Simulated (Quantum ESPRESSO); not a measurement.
## Refining one setting for Ba2S3 (I4_1md, 10 atoms in the cell)

```cif
data_Ba8S12
_chemical_formula_sum 'Ba8 S12'
_space_group_name_H-M_alt 'I41md'
_space_group_IT_number 109
_space_group_name_Hall 'I 4bw -2'
_cell_length_a 6.09460
_cell_length_b 6.09460
_cell_length_c 16.15106
_cell_angle_alpha 90.000
_cell_angle_beta 90.000
_cell_angle_gamma 90.000
loop_
_atom_site_label
_atom_site_type_symbol
_atom_site_symmetry_multiplicity
_atom_site_Wyckoff_symbol
_atom_site_fract_x
_atom_site_fract_y
_atom_site_fract_z
_atom_site_occupancy
Ba1 Ba 4 a 0.00000 0.00000 0.70442 1
Ba2 Ba 4 a 0.00000 0.00000 0.29954 1
S1 S 8 b 0.00000 0.32698 0.14204 1
S2 S 4 a 0.00000 0.00000 0.49915 1
```
(The calculation used a cell of 10 atoms; values per cell refer to that cell.)

Computed with PBEsol, GBRV 1.5 ultrasoft (PBESOL) pseudopotentials (plane waves; Quantum ESPRESSO).

The starting cell comes from a database of computed structures (which also holds hypothetical and non-ambient phases and stackings), without a prior relaxation at this level.

Held fixed: ecutwfc = 40 Ry; ecutrho = 200 Ry; occupations = fixed; potentials = {Ba: ba_pbesol_v1.uspp.F.UPF, S: s_pbesol_v1.4.uspp.F.UPF}; K_POINTS = automatic 3 3 3 0 0 0; conv_thr = 1e-11 Ry.

ΔF is the free energy per atom less that of the last row (102).

| nbnd | ΔF (meV/atom) | pressure (GPa) | largest force (eV/Å) | bands | iterations |
|---|---|---|---|---|---|
| 38 | 0.00 | -2.51 | 0.052 | 38 | 13 |
| 39 | 0.00 | -2.51 | 0.052 | 39 | 13 |
| 40 | 0.00 | -2.51 | 0.052 | 40 | 14 |
| 42 | 0.00 | -2.51 | 0.052 | 42 | 13 |
| 46 | 0.00 | -2.51 | 0.052 | 46 | 13 |
| 54 | 0.00 | -2.51 | 0.052 | 54 | 13 |
| 70 | 0.00 | -2.51 | 0.052 | 70 | 11 |
| 102 | 0.00 | -2.51 | 0.052 | 102 | 11 |

Energy within 5 meV/atom of the last row: from nbnd = 38 on, the coarsest one.

Largest force within 0.005 eV/Å of the last row: from nbnd = 38 on, the coarsest one. The value it settles on is 0.052 eV/Å at this level of theory and with the other settings as held.
